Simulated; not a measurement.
We look at the strain energy of Si, cell A over cell B. The value is E(A) − E(B), in meV per atom.

A: diamond-type Si strained to Imma symmetry (not the high-pressure Imma phase), 4 atoms in the cell: lattice held at the given values, k-point mesh 5×8×8 on the run's own vectors.
```xyz
4
Lattice="5.5460 0.0000 0.0000 0.0000 3.9216 0.0000 0.0000 0.0000 3.7607" Properties=species:S:1:pos:R:3 pbc="T T T"
Si     0.0143     0.0000     0.0000
Si     1.3722     1.9608     0.0000
Si     2.7873     1.9608     1.8803
Si     4.1452     3.9216     1.8803
```

B: Si (diamond, Fd-3m), 2 atoms in the cell, k-point mesh 10×10×10 on the run's own vectors.
```yaml
crystal:
  lattice:
    - [0.00000, 2.73485, 2.73485]
    - [2.73485, 0.00000, 2.73485]
    - [2.73485, 2.73485, 0.00000]
  atoms:
    - { symbol: Si, position: [0.75000, 0.75000, 0.75000] }
    - { symbol: Si, position: [0.50000, 0.50000, 0.50000] }
```

Computed with an electronic-structure code (plane waves, PAW), its PAW set soft_1, cutoff 420 eV, 500 eV for r2SCAN. The structures are at rest with PBE, within the held lattices; other levels are single points on them. HSE06 runs on coarser k-point meshes, mended by the PBE difference between the two meshes. Neutral cells; Fermi-Dirac smearing of at most 0.05 eV in the solids, energies taken to zero width. The lattices are those relaxed with PBE or held as stated, so at other levels the solids can be strained, which adds to the spread. A dispersion term (D3(BJ), or D4 for r2SCAN) was computed beside these levels and is taken off wherever the name lacks it. Space groups of crystals are read within 0.01 Å. No zero-point or thermal terms.

Question: What is the computed value (PBE)?

Answer: 11 meV/atom for A less B, so Si (diamond, Fd-3m) (B) lies lower.

Question: How does the value move with the functional?

Answer: 
| Level | value (meV/atom) | less PBE |
|---|---|---|
| r2SCAN | 12 | 1 |
| HSE06 | 10 | -1 |

The levels shown span only 2 meV/atom, too little to tell them apart.

The program is a code for electronic structure.
